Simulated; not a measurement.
**Step by step: formation energy of TiC2 (P6/mmm) from the elements**

This concerns the formation energy of TiC2 (P6/mmm) from the elements. Reaction: 2 C (graphite) + Ti (hcp) → TiC2 (P6/mmm). The sign is products less reactants. The value is per atom of the solid.

TiC2 (P6/mmm), 3 atoms in the cell; this is a structure built by hand that this text hasn't matched to a measured one; spin state with PBE: run without spin. Conventional cell: a = 2.655 Å, b = 2.655 Å, c = 3.777 Å, α = 90.00°, β = 90.00°, γ = 120.00°.

Setting: static, neutral cells (PAW) whose structures rest at the PBE+D3(BJ) level. The program runs with its PAW set soft_1. Other levels take these structures. The lattices are those relaxed with PBE+D3(BJ), so at other levels the solids can be strained, which adds to the spread.

Total energies of the cells in eV, at zero smearing width. They compare only within one column; the weights balance every element.

| cell | atoms | weight | PBE+D3(BJ) | LDA |
|---|---|---|---|---|
| TiC2 (P6/mmm) | 3 | +2 | -3001.07206 | -2935.18703 |
| C (graphite) | 4 | −1 | -1004.33948 | -971.92984 |
| Ti (hcp) | 2 | −1 | -5000.57072 | -4900.60721 |

PBE+D3(BJ): 2 × (-3001.07206) − (-1004.33948) − (-5000.57072) = 2.766 eV; dividing by 6 atoms gives 0.46 eV/atom.

LDA: 2 × (-2935.18703) − (-971.92984) − (-4900.60721) = 2.163 eV; dividing by 6 atoms gives 0.36 eV/atom.

What follows from the PBE+D3(BJ) value: A formula unit of TiC2 has 3 atoms, so it forms with 0.4610 × 3 = 1.383 eV, or 133.4 kJ/mol at 96.485 kJ/mol per eV.
